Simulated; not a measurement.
The parent structure is SnSe2 in the CdI2 type structure (space group P-3m1, No. 164; layered, stacked along the Cartesian z axis).

```yaml
crystal:
  lattice:
    - [3.79364, 0.00000, 0.00000]
    - [-1.89682, 3.28539, 0.00000]
    - [0.00000, 0.00000, 5.74382]
  atoms:
    - { symbol: Sn, position: [0.00000, 0.00000, 0.00000] }
    - { symbol: Se, position: [0.33333, 0.66667, 0.27602] }
    - { symbol: Se, position: [0.66667, 0.33333, 0.72398] }
```

Cartesian axes are those of the cell as printed.

Calculations: PBEsol-D3(BJ) (plane waves to 420 eV, PAW, without spin-orbit coupling).

For the base:

- Pressure: 0.0 GPa

One thing is altered: uniaxial strain ε_zz = +1.00 %, all other strain components held at zero, atoms relaxed at fixed cell.

Task: Predict the new pressure and energy relative to the base.

Result: The pressure (mean of the normal stresses, compression positive) goes from zero to -0.3 GPa; the energy rises by 0.3 meV/atom.

No phonon test of stability was made. The final runs are not spin-polarised. Gaps under 0.05 eV, about the width of the smearing, are given as zero.

The program is an electronic-structure code.
